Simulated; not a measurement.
AlP (Imm2), r2SCAN with spin-orbit coupling, rigid bands: Condition of this run: uniaxial stress along [110] of 2 GPa (compression positive) (the target of the relaxation). band gap 1.79 eV, N_c = 1.22e19 cm⁻³ and N_v = 2.09e19 cm⁻³ at 300 K, conductivity masses along x (a = (-0.02, 2.72, 2.76) Å; b = (2.72, -0.02, 2.76) Å; c = (2.70, 2.70, 0.00) Å) of 0.384 mₑ (electrons) and 0.447 mₑ (holes). Take k_BT = 0.02585 eV.

Question: What built-in voltage has an abrupt junction with N_A = 1e16 and N_D = 1e18 cm⁻³, all dopants ionised?

Answer: V_bi = E_g/e − (k_BT/e) ln(N_c N_v/(N_A N_D)) = 1.79 − 0.02585 × 10.15 = 1.53 V. It follows the computed gap one for one.

Question: Find the intrinsic carrier density and the intrinsic Fermi level.

Answer: n_i = √(N_c N_v) exp(−E_g/2k_BT) = 1.60e19 × exp(−34.62) = 1.5e4 cm⁻³. The level lies (k_BT/2) ln(N_v/N_c) = 7 meV from mid-gap (positive towards the conduction band). Each 0.1 eV added to the gap lowers n_i by a factor of 6.9.

Question: What thermal injection velocity √(2k_BT/πm) limits a ballistic channel along the direction named?

Answer: 8.68e6 cm/s for electrons and 8.05e6 cm/s for holes, a ratio of √(m_h/m_e) = 1.08, for dilute carriers.

Rigid, parabolic bands with the computed gap; masses take one relaxation time for all states.
